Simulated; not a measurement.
**Point defect C on the As site + 1 H in zinc-blende BAs**

All values below come from PBE, PAW (plane waves to 420 eV). Details: 64-site cell; 2×2×2 shifted k-points; start: the As site; H at the bond centre; energies good to tenths of an eV.

Neighbours after relaxation, in Å: of the C atom: H 1.24, B 1.70, B 1.70, B 1.70, B 2.66; of the H atom: C 1.24, B 1.42, B 2.29, B 2.29, B 2.29.

```json
[
 {"charge": "0", "moment (μB)": "not spin-polarised", "largest move off a lattice site (Å)": "0.36"}
]
```

This is the relaxed structure from one start, with H at the bond centre; other sites for H may lie lower.
